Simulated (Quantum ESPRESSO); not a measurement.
Several settings converged on AlNi (Cmm2, 2 atoms in the cell)

```
AlNi
1.0
    1.93288    -1.94733     0.00000
    1.93288     1.94733     0.00000
    0.00000     0.00000     3.09013
Al Ni
1 1
Direct
  0.00000   0.00000   0.01618
  0.50000   0.50000   0.50000
```

Base method: PBEsol, PSlibrary PAW (PBE) pseudopotentials (plane waves; Quantum ESPRESSO).

Base settings: ecutwfc = 50 Ry; ecutrho = 300 Ry; occupations = smearing; smearing = gauss; degauss = 0.0073499 Ry; input_dft = pbesol; potentials = {Al: Al.pbe-n-kjpaw_psl.1.0.0.UPF, Ni: Ni.pbe-n-kjpaw_psl.1.0.0.UPF}; K_POINTS = automatic 8 8 8 0 0 0; conv_thr = 1e-09 Ry; mixing_beta = 0.7.

The count of work is k-points × plane waves × bands × iterations; it is no time. Core times come from one kind of shared machine, to one figure; runs under 30 s give none.

**The k-point mesh**

The second cell is the first with its lattice scaled by 0.98.

Only quantities that move along the ladder and can be compared are tabulated.

```csv
K_POINTS,free energy less the last step's (meV/atom),energy of the compressed cell less the first (meV/atom),pressure (GPa),largest difference of a force vector from the last step's (eV/Å),count of work / last,core time / last (rough)
automatic 2 2 2 0 0 0,13.26,53.67,5.32,0.088,0.0092,–
automatic 3 3 3 0 0 0,31.92,35.26,1.56,0.013,0.011,–
automatic 4 4 4 0 0 0,3.79,35.90,1.77,0.002,0.032,–
automatic 5 5 5 0 0 0,13.40,35.98,1.76,0.003,0.041,–
automatic 6 6 6 0 0 0,-2.61,36.17,1.78,0.000,0.080,0.2
automatic 8 8 8 0 0 0,4.13,37.14,2.03,0.000,0.14,0.2
automatic 17 17 15 0 0 0,0.00,36.83,1.92,0.000,1.0,1
```

Coarsest K_POINTS that holds the forces within 0.01 eV/Å of the last step, with all finer ones: automatic 4 4 4 0 0 0, at 0.032 of the last step's count of work; the step before is off by 0.013 eV/Å.

Coarsest K_POINTS that holds the energy of the compressed cell less the first within 1 meV/atom of the last step, with all finer ones: automatic 4 4 4 0 0 0, at 0.032 of the last step's count of work; the step before is off by 1.6 meV/atom.

Coarsest K_POINTS that holds the free energy within 5 meV/atom: not settled: the last two steps still differ by 4.1 meV/atom, over half the tolerance, so the ladder does not show it.

Two neighbours can agree and both be off: automatic 4 4 4 0 0 0 and automatic 5 5 5 0 0 0 differ by 0.08 meV/atom in the energy of the compressed cell less the first, yet both lie at least about 0.84 meV/atom from the last step.

**The k-point mesh at a smearing width of 0.05 eV**

In this ladder: degauss = 0.0036749 Ry.

Only quantities that move along the ladder and can be compared are tabulated.

```tsv
K_POINTS	free energy less the last step's (meV/atom)	pressure (GPa)	count of work / last	core time / last (rough)
automatic 4 4 4 0 0 0	5.14	1.92	0.013	–
automatic 6 6 6 0 0 0	-2.95	1.79	0.033	–
automatic 9 9 8 0 0 0	-0.20	1.92	0.078	0.1
automatic 13 13 12 0 0 0	1.11	1.96	0.22	0.3
automatic 16 16 14 0 0 0	0.45	1.86	0.33	0.3
automatic 23 23 21 0 0 0	0.00	1.92	1.0	1
```

State of the free energy at the end of the ladder: still drifting one way, by 1.1 meV/atom over the last two steps, so the last step is no safe reference.

Coarsest K_POINTS that holds the pressure within 0.1 GPa: not settled: the last two steps still differ by 0.06 GPa, over half the tolerance, so the ladder does not show it.

**The mesh under tetrahedron occupations**

In this ladder: occupations = tetrahedra_opt; smearing = default; degauss = default.

Only quantities that move along the ladder and can be compared are tabulated.

| K_POINTS | free energy less the last step's (meV/atom) | pressure (GPa) | count of work / last | core time / last (rough) |
|---|---|---|---|---|
| automatic 5 5 5 0 0 0 | 38.00 | 2.41 | 0.018 | – |
| automatic 6 6 6 0 0 0 | 46.56 | 2.29 | 0.031 | – |
| automatic 8 8 7 0 0 0 | 20.57 | 2.15 | 0.050 | 0.09 |
| automatic 12 12 10 0 0 0 | 5.90 | 1.97 | 0.18 | 0.2 |
| automatic 18 18 16 0 0 0 | 0.83 | 1.93 | 0.56 | 0.4 |
| automatic 22 22 20 0 0 0 | 0.00 | 1.92 | 1.0 | 1 |

Coarsest K_POINTS that holds the pressure within 0.2 GPa of the last step, with all finer ones: automatic 12 12 10 0 0 0, at 0.18 of the last step's count of work and about 0.2 of the last step's time; the step before is off by 0.23 GPa.

Coarsest K_POINTS that holds the free energy within 2 meV/atom of the last step, with all finer ones: automatic 18 18 16 0 0 0, at about 0.4 of the last step's time; the step before is off by 5.9 meV/atom.

On the base run: the starting cell comes from a database of computed structures (which also holds hypothetical and non-ambient phases and stackings), without a prior relaxation at this level. Its lattice was rescaled by up to half a per cent. One atom was moved a little off its site on purpose. Spin polarisation is off.
